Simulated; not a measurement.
**Fermi-surface data of Ir (Pm-3m)**

Input:

```yaml
crystal:
  lattice:
    - [2.54202, 0.00000, 0.00000]
    - [0.00000, 2.54202, 0.00000]
    - [0.00000, 0.00000, 2.54202]
  atoms:
    - { symbol: Ir, position: [0.00000, 0.00000, 0.00000] }
```

The numbers are results of r2SCAN, rigid bands (plane waves, PAW, scalar-relativistic), not measurements. Condition of this run: functional r2SCAN on the same cell. Cell: cell and atoms relaxed with PBEsol.

| Quantity | Value |
|---|---|
| density of states at the Fermi level | 1.37 states/(eV·cell), both spins |
| bare Sommerfeld coefficient | 3.2 mJ/(mol of atoms·K²) |
| Drude plasma energy | 13.3 eV |
| root-mean-square Fermi velocity | 9.0e5 m/s |
| resistivity times τ | 2.8 ×10⁻²² Ω·m·s |
| resistivity times mean free path | 2.7 ×10⁻¹⁶ Ω·m² |

A metal at this level (no band gap); rigid bands, thermally averaged at 300 K, both spins. Spin-orbit coupling is left out, which matters with elements this heavy. τ is one relaxation time for all states; the product of resistivity and mean free path takes one path for all states instead.

Ir (Pm-3m) is not the form stable at room temperature and pressure; it is a metastable, high-pressure, high- or low-temperature or hypothetical form.
